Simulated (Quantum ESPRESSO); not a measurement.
Output of a Quantum ESPRESSO run (abridged):

```
     G-vector sticks info
     --------------------
     sticks:   dense  smooth     PW     G-vecs:    dense   smooth      PW
     Sum        4429    2221    637               151011    53365    8047

     bravais-lattice index     =            4
     lattice parameter (alat)  =      14.1930  a.u.
     unit-cell volume          =    1561.2958 (a.u.)^3
     number of atoms/cell      =           20
     number of atomic types    =            2
     number of electrons       =       242.00
     number of Kohn-Sham states=          145
     kinetic-energy cutoff     =      40.0000  Ry
     charge density cutoff     =     320.0000  Ry
     scf convergence threshold =      1.0E-10
     mixing beta               =       0.3000
     number of iterations used =            8  plain     mixing
     Exchange-correlation= SLA  PZ   NOGX NOGC
                           (   1   1   0   0   0   0   0)

     crystal axes: (cart. coord. in units of alat)
               a(1) = (   1.000000   0.000000   0.000000 )
               a(2) = (  -0.500000   0.866025   0.000000 )
               a(3) = (   0.000000   0.000000   0.630562 )

     reciprocal axes: (cart. coord. in units 2 pi/alat)
               b(1) = (  1.000000  0.577350 -0.000000 )
               b(2) = (  0.000000  1.154701  0.000000 )
               b(3) = (  0.000000 -0.000000  1.585886 )

     ./b_lda_v1.4.uspp.F.UPF
     Pseudo is Ultrasoft + core correction, Zval =  3.0
     Using radial grid of  781 points,  4 beta functions with:
     Q(r) pseudized with  8 coefficients,  rinner =    1.100   1.100   1.100

     ./ru_lda_v1.2.uspp.F.UPF
     Pseudo is Ultrasoft + core correction, Zval = 16.0
     Using radial grid of  967 points,  6 beta functions with:
     Q(r) pseudized with  8 coefficients,  rinner =    1.300   1.300   1.300
                                                       1.300   1.300

     atomic species   valence    mass     pseudopotential
   [... lines left out ...]
        19        Ru     tau(  19) = (  -0.1850800   0.4704943   0.3596412  )
        20        Ru     tau(  20) = (   0.5000000   0.0749632   0.0443601  )

     number of k points=     9  Fermi-Dirac smearing, width (Ry)=  0.0100
                       cart. coord. in units 2pi/alat
        k(    1) = (   0.0000000   0.0000000   0.0000000), wk =   0.0444444
        k(    2) = (   0.0000000   0.0000000   0.3171773), wk =   0.0888889
        k(    3) = (   0.0000000   0.0000000   0.6343545), wk =   0.0888889
        k(    4) = (   0.0000000   0.3849002   0.0000000), wk =   0.2666667
        k(    5) = (   0.0000000   0.3849002   0.3171773), wk =   0.5333333
        k(    6) = (   0.0000000   0.3849002   0.6343545), wk =   0.5333333
        k(    7) = (   0.3333333   0.5773503   0.0000000), wk =   0.0888889
        k(    8) = (   0.3333333   0.5773503   0.3171773), wk =   0.1777778
        k(    9) = (   0.3333333   0.5773503   0.6343545), wk =   0.1777778

     Dense  grid:   151011 G-vectors     FFT dimensions: (  81,  81,  54)

     Smooth grid:    53365 G-vectors     FFT dimensions: (  60,  60,  40)

     Initial potential from superposition of free atoms

     starting charge     227.9984, renormalised to     242.0000

     negative rho (up, down):  9.723E-01 0.000E+00
     Self-consistent Calculation

     iteration #  1     ecut=    40.00 Ry     beta= 0.30
     Davidson diagonalization with overlap
     ethr =  1.00E-02,  avg # of iterations =  2.0

     negative rho (up, down):  9.698E-01 0.000E+00

     total energy              =   -2756.36325235 Ry
     estimated scf accuracy    <      28.59890791 Ry

     iteration #  2     ecut=    40.00 Ry     beta= 0.30
     Davidson diagonalization with overlap
     ethr =  1.00E-02,  avg # of iterations =  2.0

     negative rho (up, down):  9.690E-01 0.000E+00

     total energy              =   -2760.47909404 Ry
     estimated scf accuracy    <       1.22770086 Ry

     iteration #  3     ecut=    40.00 Ry     beta= 0.30
     Davidson diagonalization with overlap
     ethr =  5.07E-04,  avg # of iterations =  3.4

     negative rho (up, down):  9.685E-01 0.000E+00

     total energy              =   -2760.52593771 Ry
     estimated scf accuracy    <       0.44223046 Ry

   [... 11 blocks of this kind left out ...]

     iteration # 15     ecut=    40.00 Ry     beta= 0.30
     Davidson diagonalization with overlap
     ethr =  1.82E-12,  avg # of iterations =  3.1

     negative rho (up, down):  9.595E-01 0.000E+00

     total energy              =   -2760.63255845 Ry
     estimated scf accuracy    <          1.8E-09 Ry

     iteration # 16     ecut=    40.00 Ry     beta= 0.30
     Davidson diagonalization with overlap
     ethr =  7.32E-13,  avg # of iterations =  3.4

     negative rho (up, down):  9.595E-01 0.000E+00
     End of self-consistent calculation

          k = 0.0000 0.0000 0.0000 (  6637 PWs)   bands (ev):

   -51.7601 -51.7068 -51.7068 -51.6600 -51.6562 -51.6358 -51.6265 -51.6265
   -51.6187 -51.6187 -51.6148 -51.6060 -51.5880 -51.5880 -22.1863 -22.0830
   -22.0830 -21.9732 -21.9732 -21.9703 -21.9639 -21.9218 -21.9218 -21.8886
   [... 16 lines left out ...]

          k = 0.0000 0.0000 0.3172 (  6648 PWs)   bands (ev):

   -51.7502 -51.6993 -51.6993 -51.6650 -51.6551 -51.6365 -51.6349 -51.6349
   -51.6165 -51.6150 -51.6150 -51.6096 -51.5909 -51.5908 -22.1360 -22.0961
   -22.0961 -22.0138 -21.9670 -21.9579 -21.9579 -21.9205 -21.9205 -21.8845
   [... 16 lines left out ...]

   [... 7 blocks of this kind left out ...]

     the Fermi energy is    21.1686 ev

!    total energy              =   -2760.63255846 Ry
     estimated scf accuracy    <          6.9E-11 Ry
     smearing contrib. (-TS)   =      -0.07943722 Ry
     internal energy E=F+TS    =   -2760.55312124 Ry

     The total energy is F=E-TS. E is the sum of the following terms:
     one-electron contribution =    -559.59216871 Ry
     hartree contribution      =     443.12877384 Ry
     xc contribution           =    -378.64779458 Ry
     ewald contribution        =   -2265.44193179 Ry

     convergence has been achieved in  16 iterations

     negative rho (up, down):  9.595E-01 0.000E+00

     Forces acting on atoms (cartesian axes, Ry/au):

     atom    1 type  1   force =     0.00065327   -0.00037717   -0.00033531
     atom    2 type  1   force =     0.00065327    0.00037717   -0.00033531
     atom    3 type  1   force =    -0.00000000    0.00075434   -0.00033531
     atom    4 type  1   force =    -0.00065327    0.00037717   -0.00033531
     atom    5 type  1   force =    -0.00065327   -0.00037717   -0.00033531
     atom    6 type  1   force =    -0.00000000   -0.00075434   -0.00033531
     atom    7 type  2   force =     0.00528201   -0.00304957   -0.00071575
     atom    8 type  2   force =     0.00528201    0.00304957   -0.00071575
     atom    9 type  2   force =     0.00000000    0.00609914   -0.00071575
     atom   10 type  2   force =    -0.00528201    0.00304957   -0.00071575
     atom   11 type  2   force =    -0.00528201   -0.00304957   -0.00071575
     atom   12 type  2   force =    -0.00000000   -0.00609914   -0.00071575
     atom   13 type  2   force =    -0.00000000   -0.00000000    0.00040033
     atom   14 type  2   force =     0.00000000    0.00000000    0.00040033
     atom   15 type  2   force =     0.00279747   -0.00161512    0.00091761
     atom   16 type  2   force =     0.00279747    0.00161512    0.00091761
     atom   17 type  2   force =     0.00000000    0.00323025    0.00091761
     atom   18 type  2   force =    -0.00279747    0.00161512    0.00091761
     atom   19 type  2   force =    -0.00279747   -0.00161512    0.00091761
     atom   20 type  2   force =     0.00000000   -0.00323025    0.00091761

     Total force =     0.017272     Total SCF correction =     0.000013

     negative rho (up, down):  9.595E-01 0.000E+00
          total   stress  (Ry/bohr**3)                   (kbar)     P=     -150.72
  -0.00104826   0.00000000   0.00000000         -154.20        0.00        0.00
   0.00000000  -0.00104826   0.00000000            0.00     -154.20        0.00
   0.00000000  -0.00000000  -0.00097712            0.00       -0.00     -143.74

   JOB DONE.
```

Problem. Write an input that gives this output.

Solution. Other spellings and defaults could give the same log, and not every line can be read from it. The input that was run (DFT, LDA (PZ), plane waves, GBRV 1.5 ultrasoft (LDA) pseudopotentials):

```fortran
&control
  calculation = 'scf',
  prefix = 'b3ru7',
  outdir = './tmp/',
  pseudo_dir = './',
  tprnfor = .true.,
  tstress = .true.,
/
&system
  ibrav = 4,
  celldm(1) = 14.19304349,
  celldm(3) = 0.6305622486,
  nat = 20,
  ntyp = 2,
  ecutwfc = 40,
  ecutrho = 320,
  occupations = 'smearing',
  smearing = 'fd',
  degauss = 0.0099958,
/
&electrons
  conv_thr = 1.0d-10,
  mixing_beta = 0.3,
/
ATOMIC_SPECIES
B     10.8100  b_lda_v1.4.uspp.F.UPF
Ru   101.0700  ru_lda_v1.2.uspp.F.UPF
ATOMIC_POSITIONS crystal
B     0.18956000    0.81044000    0.83322000
B     0.37912000    0.18956000    0.33322000
B     0.18956000    0.37912000    0.83322000
B     0.81044000    0.18956000    0.33322000
B     0.62088000    0.81044000    0.83322000
B     0.81044000    0.62088000    0.33322000
Ru    0.12120000    0.87880000    0.24320000
Ru    0.24240000    0.12120000    0.74320000
Ru    0.12120000    0.24240000    0.24320000
Ru    0.87880000    0.12120000    0.74320000
Ru    0.75760000    0.87880000    0.24320000
Ru    0.87880000    0.75760000    0.74320000
Ru    0.33333333    0.66666667    0.07160000
Ru    0.66666667    0.33333333    0.57160000
Ru    0.45672000    0.54328000    0.57035000
Ru    0.91344000    0.45672000    0.07035000
Ru    0.45672000    0.91344000    0.57035000
Ru    0.54328000    0.45672000    0.07035000
Ru    0.08656000    0.54328000    0.57035000
Ru    0.54328000    0.08656000    0.07035000
K_POINTS automatic
3 3 5  0 0 0
```

The starting cell comes from a database of computed structures (which also holds hypothetical and non-ambient phases and stackings), without a prior relaxation at this level. Its lattice was rescaled by a random factor within 2.5 % of one. Spin polarisation is off. With a pressure of about -15 GPa the cell is away from its equilibrium volume at this level.
